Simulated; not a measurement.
Here is the system:

```xyz
5
Lattice="3.9780 0.0000 0.0000 0.0000 3.9780 0.0000 0.0000 0.0000 3.9896" Properties=species:S:1:pos:R:3 pbc="T T T"
K      0.0000     0.0000     0.0000
Nb     1.9890     1.9890     1.9948
O      0.0000     1.9890     1.9948
O      1.9890     0.0000     1.9948
O      1.9890     1.9890     0.0000
```

Computed with PBEsol with spin-orbit coupling, rigid bands (plane waves, PAW). Condition of this run: biaxial stress xx = yy = 1 GPa (compression positive) (the target of the relaxation). How the cell was made: cell and atoms relaxed with PBEsol, then loaded as said. The atoms sit on the centrosymmetric sites of the perovskite (P4/mmm under this load), without the ferroelectric off-centring that real KNbO₃ has at room temperature; 300 K enters only through the carriers' occupations.

What conductivity effective mass do dilute electrons have at 300 K?

0.46 (x), 0.46 (y), 0.45 (z) mₑ.

What conductivity effective mass do dilute holes have at 300 K?

2.1 (x), 2.1 (y), 1.89 (z) mₑ.

And the band gap?

1.49 eV at this level; semilocal functionals usually fall short of the measured gap.

Rigid bands, one relaxation time for all states, no polarons.
